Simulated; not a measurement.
# Step by step: formation energy of Ca2SiO2 (P4/nbm) from the elements

We look at the formation energy of Ca2SiO2 (P4/nbm) from the elements. Reaction: Si (diamond) + 2 Ca (fcc) + O2 (gas) → Ca2SiO2 (P4/nbm). A negative value means that the right-hand side lies lower. The value is per atom of the solid.

Ca2SiO2 (P4/nbm), 20 atoms in the cell; this is a structure built by hand that this text hasn't matched to a measured one. Conventional cell: a = b = 7.146 Å, c = 7.948 Å, α = β = γ = 90.00°.

The program with PAW potentials; structures come from PBE relaxations, nuclei static, no net charge. The program runs with its default PAW set. Other levels take these structures. The lattices are those relaxed with PBE, so at other levels the solids can be strained, which adds to the spread. Larger cells are relaxed on a coarser mesh till forces fall under 0.03 eV/Å, which some starts already meet. A dispersion term (D3(BJ), or D4 for r2SCAN) was computed beside these levels and is taken off wherever the name lacks it.

Total energies of the cells in eV, at zero smearing width. They compare only within one column; the weights balance every element.

| cell | atoms | weight | r2SCAN | LDA |
|---|---|---|---|---|
| Ca2SiO2 (P4/nbm) | 20 | +1 | -21705.05026 | -21082.47875 |
| Si (diamond) | 2 | −2 | -1278.13039 | -1217.27963 |
| Ca (fcc) | 1 | −8 | -1821.67356 | -1772.58111 |
| O2 (gas) | 2 | −4 | -1131.96020 | -1104.69203 |

r2SCAN: (-21705.05026) − 2 × (-1278.13039) − 8 × (-1821.67356) − 4 × (-1131.96020) = -47.560 eV; dividing by 20 atoms gives -2.38 eV/atom.

LDA: (-21082.47875) − 2 × (-1217.27963) − 8 × (-1772.58111) − 4 × (-1104.69203) = -48.502 eV; dividing by 20 atoms gives -2.43 eV/atom.

What follows from the r2SCAN value: A formula unit of Ca2SiO2 has 5 atoms, so it forms with -2.3780 × 5 = -11.890 eV, or -1147.2 kJ/mol at 96.485 kJ/mol per eV.
